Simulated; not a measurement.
**Ni3Sn (Pm-3m): band-structure transport figures**

Consider the following.

```
CELL_PARAMETERS angstrom
      3.67733     0.00000     0.00000
      0.00000     3.67733     0.00000
      0.00000     0.00000     3.67733
ATOMIC_POSITIONS crystal
  Ni 0.00000 0.50000 0.50000
  Ni 0.50000 0.00000 0.50000
  Ni 0.50000 0.50000 0.00000
  Sn 0.00000 0.00000 0.00000
```

Computed with PBEsol, rigid bands (plane waves, PAW, scalar-relativistic). Cell: cell and atoms relaxed with PBEsol.

```yaml
density of states at the Fermi level: 2.34 states/(eV·cell), both spins
bare Sommerfeld coefficient: 1.38 mJ/(mol of atoms·K²)
drude_plasma_energy: 1.69 eV
root-mean-square Fermi velocity: 1.5e5 m/s
resistivity times τ: 172 ×10⁻²² Ω·m·s
```

A metal at this level (no band gap); rigid bands, thermally averaged at 300 K, both spins. Spin-orbit coupling is left out. τ is one relaxation time for all states.

Ni3Sn (Pm-3m) is not the form stable at room temperature and pressure; it is a metastable, high-pressure, high- or low-temperature or hypothetical form. Treated as nonmagnetic (a ferromagnetic start lost its moment, other orders weren't tried): Ni3Sn (Pm-3m).
